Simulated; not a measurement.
Cs2AgBiBr6, response to strain

Consider Cs$_{2}$AgBiBr$_{6}$ (space group Fm-3m, No. 225; a = 10.9963 Å). Axes: x, y, z lie along the cube axes.

Strains are applied to the cell and any free atomic positions relax; under biaxial strain the out-of-plane vector relaxes too.

Calculations: LDA, scalar-relativistic without spin-orbit coupling.

Candidates:
(a) biaxial strain +2.50 %, plane normal [111], relaxed out of plane
(b) biaxial strain +1.25 %, plane normal [111], relaxed out of plane
(c) biaxial strain +1.88 %, plane normal [111], relaxed out of plane
(d) biaxial strain +0.63 %, plane normal [111], relaxed out of plane

Notes on the quantities. energy relative to the base: free energy F.

Problem. Order them by energy relative to the base, lowest first.

Solution. (d) biaxial strain +0.63 %, plane normal [111], relaxed out of plane (+0.3 meV/atom), (b) biaxial strain +1.25 %, plane normal [111], relaxed out of plane (+1.1 meV/atom), (c) biaxial strain +1.88 %, plane normal [111], relaxed out of plane (+2.5 meV/atom), (a) biaxial strain +2.50 %, plane normal [111], relaxed out of plane (+4.4 meV/atom)

Stability against distortions was not tested.
